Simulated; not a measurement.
Pressure series in ZnF2

The parent structure is ZnF2 in the rutile structure (space group P4_2/mnm, No. 136; a = 4.717 Å, c = 3.129 Å).

Cell and atoms are relaxed at each pressure.

The values are results of PBEsol (PAW, scalar-relativistic without spin-orbit coupling), not measurements.

```tsv
P (GPa)	V (Å³/atom)
-1.99	11.832
-0.99	11.713
0.89	11.511
2.09	11.393
4.49	11.177
9.00	10.828
14.98	10.443
22.50	10.044
29.99	9.713
```

A third-order Birch–Murnaghan fit to these points gives V₀ = 11.60 Å³/atom, B₀ = 110 GPa and B₀′ = 4.8. At pressure 30 GPa the volume is 83.7 % of V₀.

Between the base and pressure 9 GPa the gap moves from 3.45 eV to 3.50 eV, a mean slope of 5.6 meV/GPa.

Load acts through the strain it causes; cell and atoms are relaxed under it. No phonon test of stability was made. No other phases were tried under pressure.
